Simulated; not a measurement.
# Li2CN2 (I4/mmm, No. 139, 5 atoms in the cell; start COD 4031435)

The numbers are results of r²SCAN (plane waves, PAW), not measurements.

Numerical settings: plane-wave cutoff 560 eV, 14×14×14 k mesh, Fermi–Dirac smearing 0.01 eV, scalar-relativistic PAW data made under PBE.

Cell (measured lattice):

Space group I4/mmm (No. 139); a = b = 3.687 Å, c = 8.668 Å, α = β = γ = 90.00°

```tsv
atom	site	symmetry	x	y	z
N	4e	4mm	0.0000	0.0000	0.1419
C	2a	4/mmm	0.0000	0.0000	0.0000
Li	4d	-4m2	0.0000	0.5000	0.2500
```
(The calculation used a cell of 5 atoms; values per cell refer to that cell.)

| Item | Result |
|---|---|
| band gap | 4.03 eV (direct) |
| Γ–Γ gap | 5.52 eV |

Note: the file's cell can be that of a phase stable at another temperature; cell and atoms aren't relaxed at this level (largest force component 0.15 eV/Å, pressure -0.8 GPa).

Computed values are for the static lattice.

Cost on a shared machine: about 100 core-seconds (a rough figure).
